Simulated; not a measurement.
Consider this model of amorphous Ge-Sb-Te (Ge$_{12}$Sb$_{12}$Te$_{30}$). The frame is taken from the quench, at a set temperature of 495 K (mean kinetic temperature of the ramp that ends there 531 K), run with the CHGNet potential and a short-range wall. The volume is set by the preparation, not predicted. It is a model cell: composition and starting density were chosen by hand, and all elements were melted together. Levels lie close to the Fermi energy in this frame, and no moments were tried. The stretch lasted under a few ps.

```
CELL_PARAMETERS angstrom
     11.90633     0.00000     0.00000
      0.00000    11.90633     0.00000
      0.00000     0.00000    11.90633
ATOMIC_POSITIONS crystal
  Ge 0.77937 0.78813 0.44364
  Ge 0.16206 0.60624 0.60462
  Ge 0.58299 0.59460 0.80581
  Ge 0.61066 0.48451 0.47987
  Ge 0.80136 0.95393 0.17980
  Ge 0.20476 0.17516 0.49700
  Ge 0.05155 0.99882 0.04181
  Ge 0.50289 0.67861 0.02276
  Ge 0.42262 0.04353 0.65293
  Ge 0.43043 0.03281 0.98857
  Ge 0.37215 0.32518 0.15606
  Ge 0.88441 0.13072 0.79791
  Sb 0.16931 0.75036 0.84447
  Sb 0.56725 0.21838 0.90590
  Sb 0.98736 0.30651 0.97932
  Sb 0.42152 0.66679 0.49170
  Sb 0.56275 0.85633 0.21172
  Sb 0.81171 0.17889 0.35785
  Sb 0.00864 0.29670 0.60769
  Sb 0.16346 0.45904 0.20861
  Sb 0.44596 0.22299 0.38206
  Sb 0.91709 0.63672 0.04741
  Sb 0.07477 0.89379 0.62988
  Sb 0.95972 0.58928 0.71726
  Te 0.66746 0.65577 0.31873
  Te 0.28485 0.94526 0.48488
  Te 0.98074 0.80305 0.19156
  Te 0.52249 0.89207 0.46707
  Te 0.54690 0.09502 0.19934
  Te 0.74146 0.34384 0.77000
  Te 0.16483 0.58457 0.00061
  Te 0.41402 0.74977 0.82346
  Te 0.97039 0.89004 0.88063
  Te 0.45130 0.47431 0.65182
  Te 0.57973 0.37228 0.25114
  Te 0.02365 0.07709 0.26837
  Te 0.73368 0.72963 0.66896
  Te 0.87306 0.05639 0.56161
  Te 0.80648 0.14669 0.01950
  Te 0.12872 0.10233 0.74668
  Te 0.70759 0.82069 0.01988
  Te 0.12731 0.42056 0.78411
  Te 0.37925 0.23514 0.75521
  Te 0.04473 0.72236 0.46220
  Te 0.26640 0.38331 0.41068
  Te 0.19399 0.21418 0.05736
  Te 0.61024 0.00618 0.79244
  Te 0.39483 0.49515 0.97053
  Te 0.31800 0.64776 0.28122
  Te 0.87916 0.44859 0.48494
  Te 0.27471 0.88783 0.04555
  Te 0.92092 0.41976 0.20812
  Te 0.74631 0.48238 0.97074
  Te 0.63755 0.22273 0.52680
```

The numbers are results of PBE-D3(BJ), scalar-relativistic without spin-orbit coupling, PAW (unnamed code default set, large-core Te) (plane waves to 420 eV), not measurements. Sampling: one k-point at (1/4, 1/4, 1/4); Fermi-Dirac width 0.05 eV; no spin polarisation. One k-point is coarse where levels lie close to the Fermi energy, as here: forces can move by some tenths of an eV/Å on a denser mesh.

Question: What static pressure (without the ions' kinetic part) does the frame have on this sampling and cutoff?

Answer: 0.86 GPa

Question: List the forces that the calculation returns.

Answer: 
| atom | Fx | Fy | Fz |
|---|---|---|---|
| Ge1 | 0.46 | 0.69 | 0.96 |
| Ge2 | 0.85 | -0.10 | 0.42 |
| Ge3 | 0.45 | -0.24 | -0.65 |
| Ge4 | 0.61 | -0.48 | -0.11 |
| Ge5 | 0.05 | 0.18 | 0.49 |
| Ge6 | -1.18 | 0.21 | 0.13 |
| Ge7 | 1.41 | 0.74 | 1.48 |
| Ge8 | -0.09 | 0.53 | 0.47 |
| Ge9 | 0.61 | -0.29 | 0.22 |
| Ge10 | -0.01 | 0.27 | 0.12 |
| Ge11 | -0.07 | 0.55 | -0.46 |
| Ge12 | -0.27 | -0.07 | -0.33 |
| Sb13 | 0.19 | 0.89 | -1.56 |
| Sb14 | 0.42 | 0.21 | -0.33 |
| Sb15 | -0.02 | 0.62 | 0.20 |
| Sb16 | -0.60 | 0.53 | 0.21 |
| Sb17 | -0.40 | -0.26 | 0.13 |
| Sb18 | 0.37 | 0.02 | -0.31 |
| Sb19 | 0.55 | -0.83 | -0.18 |
| Sb20 | 0.39 | -0.31 | 0.43 |
| Sb21 | 0.16 | -0.42 | 0.22 |
| Sb22 | 0.04 | -0.23 | -0.62 |
| Sb23 | 0.24 | 0.54 | -0.10 |
| Sb24 | -0.54 | 0.10 | 0.13 |
| Te25 | 0.13 | -0.76 | -0.70 |
| Te26 | -1.01 | -0.49 | -0.29 |
| Te27 | 0.73 | 0.95 | 0.98 |
| Te28 | 0.81 | -0.11 | -0.06 |
| Te29 | 0.11 | 0.06 | -0.94 |
| Te30 | -0.15 | -0.21 | -0.30 |
| Te31 | -0.71 | -0.43 | 0.75 |
| Te32 | 0.19 | 0.55 | -0.53 |
| Te33 | -1.73 | -0.95 | -1.36 |
| Te34 | -0.13 | -0.44 | 0.40 |
| Te35 | 0.52 | 0.52 | 0.16 |
| Te36 | 0.23 | 0.35 | 0.66 |
| Te37 | 0.05 | -0.12 | 0.05 |
| Te38 | -0.24 | -0.19 | -0.45 |
| Te39 | -0.15 | -0.27 | 0.82 |
| Te40 | 0.45 | 0.30 | 0.64 |
| Te41 | 0.26 | -0.05 | -0.85 |
| Te42 | -0.18 | -0.35 | -0.16 |
| Te43 | -0.61 | 0.93 | 0.03 |
| Te44 | -0.77 | -0.09 | -1.32 |
| Te45 | -0.39 | 0.35 | 0.88 |
| Te46 | -0.28 | -0.34 | -0.25 |
| Te47 | 0.43 | -0.20 | 0.37 |
| Te48 | 0.06 | -1.71 | -0.09 |
| Te49 | -0.02 | 0.25 | -0.34 |
| Te50 | -0.13 | 0.20 | -0.19 |
| Te51 | -0.55 | 0.21 | 0.55 |
| Te52 | -0.07 | 0.11 | -0.11 |
| Te53 | -0.35 | -0.82 | -0.20 |
| Te54 | -0.13 | -0.09 | 0.90 |
(forces in eV/Å)
